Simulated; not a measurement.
Starting structure for the (100) surface of silicon, 1 pair of surface atoms bonded, Ge on one of 2 atoms under the surface, Cl on every dangling bond (bottom of the slab: built like the top, H on every dangling bond, free).

```
CELL_PARAMETERS angstrom
      7.73575     0.00000     0.00000
      0.00000     3.86787     0.00000
      0.00000     0.00000    32.00000
ATOMIC_POSITIONS crystal
  Si 0.35077 0.00000 0.29793
  Si 0.64923 0.00000 0.29793
  Si 0.25000 0.50000 0.34067
  Si 0.75000 0.50000 0.34067
  Si 0.50000 0.50000 0.38340
  Si 0.00000 0.50000 0.38340
  Si 0.50000 0.00000 0.42614
  Si 0.00000 0.00000 0.42614
  Si 0.75000 0.00000 0.46887
  Si 0.25000 0.00000 0.46887
  Si 0.75000 0.50000 0.51161
  Si 0.25000 0.50000 0.51161
  Si 0.00000 0.50000 0.55434
  Si 0.50000 0.50000 0.55434
  Si 0.00000 0.00000 0.59707
  Si 0.50000 0.00000 0.59707
  Ge 0.25000 0.00000 0.63981
  Si 0.75000 0.00000 0.63981
  Si 0.35077 0.50000 0.68254
  Si 0.64923 0.50000 0.68254
  H  0.29793 0.00000 0.25348
  H  0.70207 0.00000 0.25348
  Cl 0.27472 0.50000 0.74652
  Cl 0.72528 0.50000 0.74652
```

These are PBE (plane waves to 420 eV, PAW) values and carry that method's errors.

Model: 24-atom slab, 15.8 Å thick at the start with caps and adatoms, 4x7x1 mesh, Fermi-Dirac 0.025 eV, dipole correction, 4 atoms held, the rest relaxed; symmetry of the start imposed; no spin, no spin-orbit, no U. Held atoms (counted from 1): 9, 10, 11, 12.

Problem. Which atoms move most when this structure relaxes, how far, and what energy is gained?

Solution. the energy falls by 0.97 eV. In PBE it is, or lies within 0.01 eV a 1x1 cell of, the lowest of the 3 structures of its composition computed so far; subsurface sites and larger cells were not tried. Moves over a fifth of the largest (Å, atoms counted from 1):

```tsv
atom	Δx	Δy	Δz
Cl24	0.26	0.00	-0.24
H21	-0.18	0.00	0.16
H22	0.18	0.00	0.16
Cl23	-0.09	0.00	-0.15
Si20	0.09	0.00	-0.13
Si1	-0.05	0.00	0.14
Si2	0.05	0.00	0.14
Si5	0.00	0.00	0.11
Si6	0.00	0.00	-0.11
Si3	0.10	0.00	-0.01
Si4	-0.10	0.00	-0.01
Si16	0.01	0.00	-0.10
Si15	-0.02	0.00	0.09
Ge17	0.07	0.00	0.06
Si18	-0.09	0.00	0.01
```

Path of the relaxation:

```json
[
 {"step": "1", "E − E_final (eV)": "0.968", "largest force component (eV/Å)": "1.833"},
 {"step": "2", "E − E_final (eV)": "0.047", "largest force component (eV/Å)": "0.347"},
 {"step": "3", "E − E_final (eV)": "0.004", "largest force component (eV/Å)": "0.080"},
 {"step": "4", "E − E_final (eV)": "0.001", "largest force component (eV/Å)": "0.021"},
 {"step": "5", "E − E_final (eV)": "0.000", "largest force component (eV/Å)": "0.010"}
]
```
